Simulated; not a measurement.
Step 1 of the relaxation of N interstitial in fcc Ag, charge 0: positions (Å) and forces (eV/Å). These are PBE, PAW (plane waves to 420 eV) values and carry that method's errors. 6×6×6 shifted k-points, no spin polarisation. The relaxation began from host sites. No random moves were made, so the site's symmetry is held. Other starts of this defect can end lower.

```
33
Lattice="8.2969 0.0000 0.0000 0.0000 8.2969 0.0000 0.0000 0.0000 8.2969" Properties=species:S:1:pos:R:3:forces:R:3 pbc="T T T"
Ag     0.0000     0.0000     0.0000   -0.0723   -0.0723   -0.2101
Ag     0.0000     2.0742     2.0742   -3.9446    3.9446   -3.9446
Ag     2.0742     0.0000     2.0742    3.9446   -3.9446   -3.9446
Ag     2.0742     2.0742     0.0000    0.0723    0.0723   -0.2101
Ag     0.0000     0.0000     4.1484   -3.9446   -3.9446    3.9446
Ag     0.0000     2.0742     6.2226   -0.0723    0.0723    0.2101
Ag     2.0742     0.0000     6.2226    0.0723   -0.0723    0.2101
Ag     2.0742     2.0742     4.1484    3.9446    3.9446    3.9446
Ag     0.0000     4.1484     0.0000   -0.0278   -0.0121    0.0121
Ag     0.0000     6.2226     2.0742   -0.0723   -0.2101   -0.0723
Ag     2.0742     4.1484     2.0742    0.0723    0.2101   -0.0723
Ag     2.0742     6.2226     0.0000    0.0278    0.0121    0.0121
Ag     0.0000     4.1484     4.1484   -0.0723    0.2101    0.0723
Ag     0.0000     6.2226     6.2226   -0.0278    0.0121   -0.0121
Ag     2.0742     4.1484     6.2226    0.0278   -0.0121   -0.0121
Ag     2.0742     6.2226     4.1484    0.0723   -0.2101    0.0723
Ag     4.1484     0.0000     0.0000   -0.0121   -0.0278    0.0121
Ag     4.1484     2.0742     2.0742    0.2101    0.0723   -0.0723
Ag     6.2226     0.0000     2.0742   -0.2101   -0.0723   -0.0723
Ag     6.2226     2.0742     0.0000    0.0121    0.0278    0.0121
Ag     4.1484     0.0000     4.1484    0.2101   -0.0723    0.0723
Ag     4.1484     2.0742     6.2226   -0.0121    0.0278   -0.0121
Ag     6.2226     0.0000     6.2226    0.0121   -0.0278   -0.0121
Ag     6.2226     2.0742     4.1484   -0.2101    0.0723    0.0723
Ag     4.1484     4.1484     0.0000   -0.0056   -0.0056    0.0056
Ag     4.1484     6.2226     2.0742   -0.0121    0.0121   -0.0278
Ag     6.2226     4.1484     2.0742    0.0121   -0.0121   -0.0278
Ag     6.2226     6.2226     0.0000    0.0056    0.0056    0.0056
Ag     4.1484     4.1484     4.1484   -0.0121   -0.0121    0.0278
Ag     4.1484     6.2226     6.2226   -0.0056    0.0056   -0.0056
Ag     6.2226     4.1484     6.2226    0.0056   -0.0056   -0.0056
Ag     6.2226     6.2226     4.1484    0.0121    0.0121    0.0278
N      1.0371     1.0371     3.1113    0.0000    0.0000    0.0000
```

The cell's energy here lies 3.06 eV above the relaxed end, reached after 5 steps.
